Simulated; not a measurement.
Start from HfN in the rock salt structure (space group Fm-3m, No. 225; relaxed with 0.1 eV smearing).

```xyz
2
Lattice="0.0000 2.2741 2.2741 2.2741 0.0000 2.2741 2.2741 2.2741 0.0000" Properties=species:S:1:pos:R:3 pbc="T T T"
Hf     0.0000     0.0000     0.0000
N      2.2741     2.2741     2.2741
```

Cartesian axes are those of the cell as printed.

Method: PBE, spin-orbit coupling left out.

Now apply this change: compressive biaxial strain of 2.00 % in the plane normal to [001], as in epitaxy on a mismatched substrate; the out-of-plane cell vector and the atoms relax.

Task: What happens to the ratio −ε⊥/ε∥ and in-plane stress?

Result: The ratio −ε⊥/ε∥ amounts to 0.39; the mean in-plane stress (compression positive) amounts to +14.5 GPa.

No phonon test of stability was made. All final runs are without spin polarisation. An odd electron count without spin: HfN.
